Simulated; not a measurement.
# A computed series for BeS: response to strain

Base system: BeS in the zinc blende structure (space group F-43m, No. 216).

```yaml
crystal:
  lattice:
    - [0.00000, 2.41904, 2.41904]
    - [2.41904, 0.00000, 2.41904]
    - [2.41904, 2.41904, 0.00000]
  atoms:
    - { symbol: Be, position: [0.00000, 0.00000, 0.00000] }
    - { symbol: S, position: [0.25000, 0.25000, 0.25000] }
```

Cartesian axes are those of the cell as printed.

Strains are applied to the cell and any free atomic positions relax; under biaxial strain the out-of-plane vector relaxes too.

The values are results of PBEsol (PAW; 420 eV plane waves; without spin-orbit coupling), not measurements.

```csv
"biaxial strain, plane normal [001], relaxed out of plane (%)",band gap (eV)
-3,2.57
-2.5,2.63
-2,2.69
-1.5,?
-1,2.80
-0.5,2.85
0,2.91
```

Problem. Fit E_g = E₀ + Dε (ε in %) to the rows shown and predict the withheld row.

Solution. Least squares on the printed values gives E₀ = 2.91 eV, D = 112 meV per % of strain (largest residual 0.00 eV); this predicts 2.74 eV, and the run gives 2.74 eV, in agreement.

No phonon test of stability was made.
